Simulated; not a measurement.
Structure of amorphous Ta16O42Ge (periodic cell): The frame is taken from the quench, at a set temperature of 300 K (mean kinetic temperature of the stretch 338 K), run with the CHGNet potential and a short-range wall. O atoms were pushed apart under 1.9 Å during the dynamics, to hinder bonds among them. The volume is set by the preparation, not predicted. It is a model cell: composition and starting density were chosen by hand, and all elements were melted together. The stretch lasted under a few ps.

```xyz
59
Lattice="9.4193 0.0000 0.0000 0.0000 9.4193 0.0000 0.0000 0.0000 9.4193" Properties=species:S:1:pos:R:3 pbc="T T T"
Ta     2.3732     5.3237     6.1989
Ta     4.2015     6.6413     8.6421
Ta     0.5419     3.3536     2.5232
Ta     7.4600     0.7995     0.8769
Ta     8.6717     3.2552     5.7958
Ta     3.3689     5.7074     2.8049
Ta     4.0320     0.8141     8.9190
Ta     6.7938     7.8584     3.8595
Ta     7.7551     7.5936     7.7536
Ta     5.3832     1.5159     5.4660
Ta     0.8677     8.5580     5.1340
Ta     3.2719     0.0299     3.3630
Ta     1.3376     2.5983     7.9669
Ta     1.1071     0.6719     1.2585
Ta     8.0087     4.2997     9.2108
Ta     5.7891     5.2756     5.5604
O      1.4430     8.9723     3.0781
O      6.4457     5.9941     3.8392
O      1.1346     2.6878     0.6533
O      4.5331     1.3706     7.1214
O      9.2219     8.8873     0.8202
O      9.3490     3.8584     7.8365
O      3.9315     2.7183     0.2217
O      4.6446     4.3638     2.4844
O      4.5310     5.6480     7.0297
O      3.7630     5.5467     4.7319
O      8.5341     6.0638     8.5065
O      6.9124     7.0419     6.1030
O      1.7033     4.9582     2.8729
O      5.6294     9.0819     4.7809
O      8.7288     3.5192     3.9248
O      1.8083     2.0027     3.0869
O      8.6364     4.5893     1.5146
O      3.6867     8.3642     8.4541
O      0.7204     4.6229     5.6170
O      8.5295     8.2340     4.2413
O      7.8329     2.4091     8.9297
O      6.4416     2.2773     1.8611
O      0.5109     1.7994     6.3973
O      6.9008     8.7548     2.1940
O      7.5618     9.3235     8.4712
O      2.6577     0.0688     5.2443
O      3.0647     0.3109     1.3537
O      3.9163     7.6055     3.1006
O      3.5116     6.0050     0.7981
O      1.6533     6.9749     5.0957
O      6.1107     4.6004     9.4037
O      1.9107     0.8478     8.6699
O      5.6138     0.4638     0.2977
O      4.2883     1.5131     3.9494
O      9.3406     8.2657     6.8117
O      6.0351     7.2332     8.7708
O      5.2124     3.4461     5.3174
O      2.2113     6.3230     7.6609
O      7.2360     1.8576     5.5714
O      2.6439     3.5787     7.1182
O      8.8414     1.6055     2.1596
O      7.2642     4.4588     6.4554
Ge     5.2664     3.4321     1.1176
```

These are PBE, scalar-relativistic without spin-orbit coupling (plane waves to 420 eV, PAW) values and carry that method's errors. Sampling: the zone centre alone; Fermi-Dirac width 0.02 eV; no spin polarisation.

### Question
What static pressure (without the ions' kinetic part) does the frame have on this sampling and cutoff?

### Answer
1.64 GPa

### Question
List the forces that the calculation returns.

### Answer

```
atom     Fx     Fy     Fz
----  -----  -----  -----
Ta1   -0.08   0.18  -1.07
Ta2    1.84   0.83  -0.35
Ta3    0.64  -0.80  -0.18
Ta4   -0.30  -0.21  -0.70
Ta5   -0.30  -0.14   0.37
Ta6    1.76   0.89  -0.93
Ta7   -0.15   0.23   0.37
Ta8   -0.32   2.21  -0.08
Ta9   -0.44   0.50   0.16
Ta10   0.68   0.74  -0.10
Ta11  -0.28   0.57   1.30
Ta12   0.81  -0.33   1.02
Ta13  -0.08  -1.22   0.18
Ta14   0.12   0.72   1.31
Ta15  -0.90   0.79   1.02
Ta16  -0.30  -0.86   0.06
O17   -1.78  -0.30  -0.39
O18   -0.70  -0.75   0.20
O19   -0.41   0.28  -0.86
O20   -0.20  -0.51   1.06
O21    0.33   0.87  -0.28
O22    1.02  -0.10  -0.79
O23    0.15  -0.84  -0.53
O24   -0.40   0.19   0.23
O25    0.67  -0.78  -0.98
O26    0.23  -0.32  -0.10
O27   -0.36   0.26   0.50
O28   -0.98  -0.06  -0.23
O29   -0.82  -0.56  -0.42
O30    0.82  -0.99   0.01
O31   -0.57  -0.25   1.04
O32   -0.78   1.15  -0.88
O33    0.63  -1.00  -0.50
O34   -0.48   1.40  -0.29
O35    0.12  -0.33   0.14
O36    1.28   0.17   0.34
O37   -0.26  -0.97   1.57
O38   -0.69   0.60  -0.83
O39   -0.28   0.82   0.11
O40   -0.23  -0.24   0.40
O41    0.29   0.04   0.47
O42   -1.47  -0.98  -0.64
O43    0.65  -0.20   0.50
O44   -0.17   0.38  -0.20
O45   -0.47  -0.37   1.74
O46    0.16  -0.98  -0.18
O47   -0.59  -0.54   0.51
O48   -0.56   0.48   0.01
O49   -1.08   0.30  -0.22
O50   -0.25   0.99  -1.73
O51    0.97   0.43  -1.50
O52   -1.25  -1.06  -0.38
O53    0.37   1.34   0.11
O54    0.24   0.38   1.30
O55    1.07   0.29   0.16
O56    0.38  -0.22   0.21
O57    0.88  -0.58  -1.18
O58    0.80  -0.60  -0.29
Ge59   1.02  -0.91   0.39
```
(forces in eV/Å)
